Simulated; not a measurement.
Data:

End structure of a Ta slab with (110) faces (9 atoms a cell, 9 planes), at the in-plane lattice given:

```
CELL_PARAMETERS angstrom
      3.31000     0.00000     0.00000
      1.65500     2.34052     0.00000
      0.00000     0.00000    36.00000
ATOMIC_POSITIONS crystal
  Ta 0.00000 0.00000 0.22350
  Ta 0.50000 0.00000 0.28612
  Ta 0.00000 0.00000 0.35148
  Ta 0.50000 0.00000 0.41687
  Ta 0.00000 0.00000 0.48228
  Ta 0.50000 0.00000 0.54769
  Ta 0.00000 0.00000 0.61308
  Ta 0.50000 0.00000 0.67844
  Ta 0.00000 0.00000 0.74106
```

Set-up: 9 atoms; mesh 11x12x1; 0.1 eV smearing; dipole correction on; all atoms relaxed; symmetry of the start imposed; no spin, no spin-orbit, no U.

**Question.** What is the computed work function of the top face (PBE run with an electronic-structure code)?

**Answer.** 4.74 eV
